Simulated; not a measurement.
Structures of equal composition on the (111) surface of silicon (Si plane on top): (√3x√3)R30° Ga adatom at H3; (√3x√3)R30° Ga adatom at T4. The slabs share one bottom face, and each structure is named by its start. These are constructed structures in small cells; real faces may alloy, dewet or reconstruct in larger ones, and not all known structures of the face are among them. Slabs of about 13 Å, Fermi-Dirac smearing of 0.025 eV. Bottom of the slabs: H caps. Relaxed from the named starts with such symmetry as they have, on meshes of like density; energies extrapolated to zero smearing; spin only where a row says so; no spin-orbit coupling, no U. Brackets mark spin-polarised runs, whose order is one that fits the cell. Where a second, spin-polarised start was run, the lower counts.

These are PBE (plane waves to 420 eV, PAW) values and carry that method's errors.

Rank these by energy per 1x1 cell (lowest first), as PBE gives it.

(√3x√3)R30° Ga adatom at T4 (0.000 eV), (√3x√3)R30° Ga adatom at H3 (0.093 eV)
